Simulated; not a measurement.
Start from a 16-atom supercell of Ru in the hcp (Mg type) structure (space group P6_3/mmc, No. 194; a = 2.722 Å, c = 4.291 Å) at its relaxed geometry.

The values are results of PBE, no spin-orbit coupling, not measurements.

One neutral defect a cell, atoms relaxed at fixed cell.

One change was made to it. Results:

| quantity | base | after |
|---|---|---|
| largest displacement of a host atom from its site in the perfect cell | – | 0.04 Å |
| pressure | 0.0 GPa | 3.2 GPa |

Problem. What was done to the base?
A) Ru interstitial (started 1.90 Å from the nearest host atom), symmetric start
B) H interstitial (started 1.90 Å from the nearest host atom)
C) H interstitial (started 1.61 Å from the nearest host atom)

Solution. B, H interstitial (started 1.90 Å from the nearest host atom). For comparison, the pressure in the other runs: Ru interstitial (started 1.90 Å from the nearest host atom), symmetric start gives 38.3 GPa; H interstitial (started 1.61 Å from the nearest host atom) gives 4.9 GPa.

The cell is small, so the values are those of an ordered compound at a high defect concentration; dilute-limit values will differ. Defects with a symmetric start kept the site's symmetry and may sit on a saddle; the others started slightly shaken. All final runs are without spin polarisation.
